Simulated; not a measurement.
Band offsets of GaN less AlN at a (10-10) junction, both in the wurtzite type on the lattice of AlN, plain interfaces, from a 3/5 superlattice relaxed at PBE. Every level ran on that geometry; hybrids on coarser meshes.

Levels used, each named beside its values: PBE (plane waves to 420 eV, PAW); r2SCAN (plane waves to 500 eV, PAW); HSE06 (plane waves to 420 eV, PAW); HSE06 with spin-orbit coupling (plane waves to 420 eV, PAW). Geometries and values that name no level are of the first. Values not marked SOC have no spin–orbit coupling; PBE gaps are too small against experiment. Its k-point mesh 8×5×1, Fermi–Dirac width 0.01 eV. HSE06 ran on meshes of its own (6×4×4, 5×4×1, 5×4×3); its edges and gaps are taken over the mesh and over extra points off it, mostly where PBE has its edges.

| level | valence offset (eV) | conduction offset (eV) | alignment |
|---|---|---|---|
| PBE | +0.78 | -1.31 | type I |
| r2SCAN | +0.84 | -1.48 | type I |
| HSE06 edges, PBE line-up | … | … | … |
| HSE06 | … | … | – |
| HSE06+SOC | … | … | … |

Q: Complete the blanks.

A: 
- HSE06 edges, PBE line-up, valence offset (eV): +0.86
- HSE06 edges, PBE line-up, conduction offset (eV): -1.30
- HSE06 edges, PBE line-up, alignment: type I
- HSE06, valence offset (eV): +0.82
- HSE06, conduction offset (eV): -1.35
- HSE06+SOC, valence offset (eV): +0.82
- HSE06+SOC, conduction offset (eV): -1.34
- HSE06+SOC, alignment: type I

Against the last row, PBE's valence offset differs by -0.04 eV and its conduction offset by +0.03 eV (PBE less that row).
